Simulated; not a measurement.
**Rock-salt LuN**

Computed with r²SCAN (PAW).

Run with plane-wave cutoff 560 eV, 20×20×20 k mesh, Fermi–Dirac smearing 0.05 eV, scalar-relativistic PAW data made under PBE.

Cell (measured lattice):

```
LuN
1.0
    0.00000     2.38000     2.38000
    2.38000     0.00000     2.38000
    2.38000     2.38000     0.00000
Lu N
1 1
Cartesian
  0.00000   0.00000   0.00000
  2.38000   2.38000   2.38000
```

```yaml
band_gap: 0.26 eV (on the SCF k mesh)
direct gap at Γ: 3.56 eV
```

Note: cell and atoms aren't relaxed at this level (pressure -2.7 GPa).

Spin–orbit coupling is not included; it can close the smallest gap of 0.26 eV.

The computed numbers hold no vibrational or temperature effects.
